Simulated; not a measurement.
What isotropic strain −0.91 % does to GaAs

Base system: GaAs in the zinc blende structure (space group F-43m, No. 216; a = 5.746 Å).

It is then changed as follows: every lattice vector is shortened by 0.91 %; the atoms relax in the strained cell.

The values are results of PBE/PAW, scalar-relativistic without spin-orbit coupling, earlier PAW set, not measurements. k-mesh 10×10×10 (Γ-centred); smearing 0.05 eV (Fermi–Dirac).

- Volume per atom: 23.07 Å³ (base 23.71 Å³)
- Space group: F-43m (No. 216) (base F-43m (No. 216))
- Shortest interatomic distance: 2.465 Å (base 2.488 Å)
- Energy relative to the base (free energy F): +3.4 meV/atom
- Band gap: 0.36 eV (base 0.16 eV)
- Gap character: direct at Γ (base direct at Γ)
- Mean gap deformation potential ΔEg/Δln V: -7.3 eV
- Width of the top valence band: 3.24 eV (base 3.12 eV)
- Electron mass (principal values): 0.022 mₑ (at Γ)
- Valley order (the lowest conduction-band minima on the path, energy above the VBM, named in the base's zone): Γ 0.36 eV; L along ⟨111⟩ 0.95 eV; a point along ⟨100⟩, about 0.9 Å⁻¹ from Γ 1.45 eV (base Γ 0.16 eV; L along ⟨111⟩ 0.87 eV; a point along ⟨100⟩, about 0.9 Å⁻¹ from Γ 1.49 eV)

Final structure:

```
CELL_PARAMETERS angstrom
      0.00000     2.84689     2.84689
      2.84689     0.00000     2.84689
      2.84689     2.84689     0.00000
ATOMIC_POSITIONS crystal
  As 0.75000 0.75000 0.75000
  Ga 0.00000 0.00000 0.00000
```

Masses are band curvatures over ±0.01 Å⁻¹ around the edge. One number stands for values within 4 % of each other. No phonon test of stability was made. PBE strongly underestimates the gap of GaAs, and with it the electron mass.
